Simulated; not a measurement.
Consider HfN in the rock salt structure (space group Fm-3m, No. 225; a = 4.5257 Å; relaxed with 0.1 eV smearing). Axes: x, y, z lie along the cube axes.

Calculations: r2SCAN, no spin-orbit coupling.

For the base:

```
Item                               Result
-----------------------------  ----------
Shortest interatomic distance  4.276 bohr
```

Modification: compressive biaxial strain of 1.50 % in the plane normal to [001], as in epitaxy on a mismatched substrate; the out-of-plane cell vector and the atoms relax.

Problem. Predict the new in-plane stress.

Solution. The mean in-plane stress (compression positive) amounts to +11.2 GPa.

Problem. How does this affect the out-of-plane strain?

Solution. The out-of-plane strain comes out as +0.60 %.

Whether these cells are dynamically stable was not tested. The final runs are not spin-polarised. An odd electron count without spin: HfN.
